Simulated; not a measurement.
The reference is Al in the fcc (Cu type) structure (space group Fm-3m, No. 225; a = 3.991 Å).

The other end (x = 1) is Cu in the fcc (Cu type) structure (space group Fm-3m, No. 225): 11.46 Å³/atom, gap zero.

Computed with r2SCAN (PAW, scalar-relativistic without spin-orbit coupling), earlier PAW set.

Before the change:

```
Item                            Result
-----------------------------  -------
Shortest interatomic distance  2.822 Å
```

Modification: a fraction x = 0.333 of the Al sites is given to Cu, ordered in a cell of 3 atoms (starting symmetry Immm) and fully relaxed.

Tabulated Pauling electronegativity and covalent radius: Al 1.61, 1.21 Å; Cu 1.90, 1.32 Å.

Starting cell:

```xyz
3
Lattice="0.0000 -1.9316 -1.9316 -3.8631 0.0000 0.0000 1.9316 3.8631 -1.9316" Properties=species:S:1:pos:R:3 pbc="T T T"
Al     0.0000     0.0000     0.0000
Cu     0.0000     1.9316    -1.9316
Al    -1.9316     0.0000    -1.9316
```

Question: How does this affect the shortest interatomic distance, mixing energy and deviation of the volume from the linear?

Answer: The shortest interatomic distance drops by 0.160 Å to 2.662 Å; the mixing energy amounts to -0.06 eV/atom (to 0.01 eV only: unlike meshes or grids); the deviation of the volume from the linear (Vegard-type) interpolation is -1.2 %.

Each cell is one ordered arrangement of few atoms, which overstates ordering effects compared with a random alloy. Stability against distortions was not tested. The final runs are not spin-polarised.
